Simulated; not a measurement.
## Point defects in BP

The parent structure is an 8-atom supercell of BP in the zinc blende structure (space group F-43m, No. 216) at its relaxed geometry.

```
BP
1.0
   -4.52020     0.00000     0.00000
    0.00000     0.00000     4.52020
    0.00000     4.52020     0.00000
P B
4 4
Cartesian
 -1.13005   3.39015   3.39015
 -3.39015   1.13005   3.39015
 -3.39015   3.39015   1.13005
 -1.13005   1.13005   1.13005
  0.00000   0.00000   0.00000
 -2.26010   2.26010   0.00000
 -2.26010   0.00000   2.26010
  0.00000   2.26010   2.26010
```

One neutral defect a cell, atoms relaxed at fixed cell.

The values are results of PBEsol, scalar-relativistic without spin-orbit coupling, earlier PAW set, not measurements.

```json
[
 {"change": "perfect supercell", "pressure": "0.0 GPa", "largest displacement of a host atom from its site in the perfect cell": "–"},
 {"change": "Li interstitial (started 1.96 Å from the nearest host atom), symmetric start", "pressure": "12.5 GPa", "largest displacement of a host atom from its site in the perfect cell": "0.09 Å"},
 {"change": "P interstitial (started 1.96 Å from the nearest host atom)", "pressure": "[?]", "largest displacement of a host atom from its site in the perfect cell": "[?]"},
 {"change": "P on a B site (antisite)", "pressure": "17.1 GPa", "largest displacement of a host atom from its site in the perfect cell": "0.18 Å"},
 {"change": "P vacancy, symmetric start", "pressure": "-2.6 GPa", "largest displacement of a host atom from its site in the perfect cell": "0.13 Å"},
 {"change": "B vacancy, symmetric start", "pressure": "-4.0 GPa", "largest displacement of a host atom from its site in the perfect cell": "0.00 Å"}
]
```

Task: What belongs in the blanks?

Result: 
- P interstitial (started 1.96 Å from the nearest host atom), pressure: 30.8 GPa
- P interstitial (started 1.96 Å from the nearest host atom), largest displacement of a host atom from its site in the perfect cell: 1.13 Å

The cell is small, so the values are those of an ordered compound at a high defect concentration; dilute-limit values will differ. The mesh was chosen for an insulator and is coarse for defect cells without a gap. Defects with a symmetric start kept the site's symmetry and may sit on a saddle; the others started slightly shaken. Starting moments died away, wholly or in part, for Li interstitial (started 1.96 Å from the nearest host atom), P interstitial (started 1.96 Å from the nearest host atom), P on a B site (antisite) and P vacancy; another magnetic solution may exist.
